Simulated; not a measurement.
An input for Mg-slab on GaN-ML (a run towards one local minimum of the spacing) (with Ga/N of the lower layer towards Mg of the upper; facing Mg atop Ga, held by symmetry; GaN-ML a predicted or substrate-bound sheet, here free; layers strained to one cell):

Input:
```yaml
crystal:
  lattice:
    - [3.207047214, 0.0, 0.0]
    - [-1.603523607, 2.777384359, 0.0]
    - [0.0, 0.0, 28.78]
  atoms:
    - { symbol: Ga, position: [0.333333333, 0.666666667, 0.302869823] }
    - { symbol: N, position: [0.666666667, 0.333333333, 0.301573312] }
    - { symbol: Mg, position: [0.333333333, 0.666666667, 0.426067766] }
    - { symbol: Mg, position: [0.666666667, 0.333333333, 0.515067849] }
    - { symbol: Mg, position: [0.333333333, 0.666666667, 0.602868113] }
    - { symbol: Mg, position: [0.666666667, 0.333333333, 0.692414936] }
  symmetry: { detect: true }
basis:
  ecutwfc: 500
  ecutrho_ratio: 4
  xc_grid: 4
kpoints:
  mp_grid: { grid: [15, 15, 1] }
hamiltonian:
  xc: r2scan
  dispersion: none
  pseudopotentials: { kind: paw }
scf:
  n_extra_bands: 16
  occupations: { method: fermi_dirac, width: 0.05 }
  convergence: { dr2_threshold: 0.000000001 }
output:
  eigenvalues: true
efield:
  axis: 3
  dipole_correction: true
```

Method: r2SCAN (plane waves to 500 eV, PAW). No spin–orbit coupling. Its k-point mesh 15×15×1, Fermi–Dirac width 0.05 eV. A dipole correction is on.

Question: What does the end of the output print (band table and long remarks left out, numbers rounded to eight decimals)?

Answer: 
```
SCF converged after 13 iterations
an eigenvalue changed by more than its tolerance at an iteration that met the thresholds in force, so the SCF went on 2 times, its first undamped step at …
Free energy (F): -11880.434796 eV
Harris-Foulkes:  -11880.434796 eV  (|F-HF|=7.97e-10)
Internal energy: -11880.423024 eV  (E = F + TS)
E sigma→0 (E₀):  -11880.428910 eV
Entropy (-TS):   -0.011772 eV (-1.962 meV/atom)
Fermi energy:    0.950325 eV
Dipole field:    D = -0.003826 V/Å  (p = -0.005420 e·Å, saw-weighted, corrected)
Work function:   Φ+ = 3.8457 eV   Φ− = 3.7356 eV
Levels:          The Fermi level and band energies are counted from a zero that moves with the ramp; work functions are not
--- Per-component energies (eV) ---
  E_band       = -1872.663983
  E_kinetic    = 540.271400
  E_local      = -50019.108458  (includes V_loc(G=0)·N_el)
  E_nonlocal   = 858.692238
  E_hartree    = 23823.114431
  E_xc         = -224.806683
  E_vxc        = -293.820108  (∫ρ·V_xc dr)
  E_paw        = -3320.673909  (= ΣΔE_a)
  E_vpaw       = -622.988256  (= ΣTr[D̂ρ^β])
  E_aug_tail   = -0.000025  (compensation charges beyond the density's cutoff)
  E_vtau       = 18.167820  (kinetic-family band-sum trace: ∫τ·v_τ [+ j·A + Jᵃ·Aᵃ] dr)
  E_efield     = 0.000010  (sawtooth field / dipole correction)
  E_vefield    = -0.111876  (∫n·V_field dr)
  E_ewald      = 16462.875439
  E_core_change = -0.787467  (= ΣΔE_core)
  E_smearing   = -0.011772  (= −TS)
  E_closure    = 0.000000  (closes the sum)
  Σ components = -11880.434796   (vs F -11880.434796, Δ=0.00e0)
```

Cost: around 50 core-seconds (rough).
